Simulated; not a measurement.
How far PBE and r2SCAN part for ZnCu2SnS4, pressure 0.3 GPa

The parent structure is ZnCu2SnS4 (space group I-4, No. 82; a = 5.468 Å, c = 10.935 Å).

(Cell as relaxed with PBE.)

Levels (PAW, earlier PAW set): PBE (420 eV, no SOC); r2SCAN (500 eV, no spin-orbit coupling).

Each level relaxes its own structure.

```csv
base,PBE,r2SCAN
volume per atom,20.44 Å³,19.83 Å³
lattice parameter a,5.468 Å,5.414 Å
band gap,zero,0.47 eV
```

Perturbation: a hydrostatic pressure of 0.3 GPa.

```csv
quantity,PBE,r2SCAN
shortest interatomic distance,2.313 Å,?
c/a ratio,2.000,?
```

Question: What does r2SCAN give?

Answer: 
- shortest interatomic distance, r2SCAN: 2.296 Å
- c/a ratio, r2SCAN: 1.999

PBE's shortest interatomic distance lies 0.017 Å above r2SCAN's (0.7 %). Neither level is exact; r2SCAN is the comparison here, not a measurement.

Load acts through the strain it causes; cell and atoms are relaxed under it. Stability against distortions was not tested. All final runs are without spin polarisation. Gaps under 0.05 eV, about the width of the smearing, are given as zero. The zero or small gap of ZnCu2SnS4 can change with the level of theory.
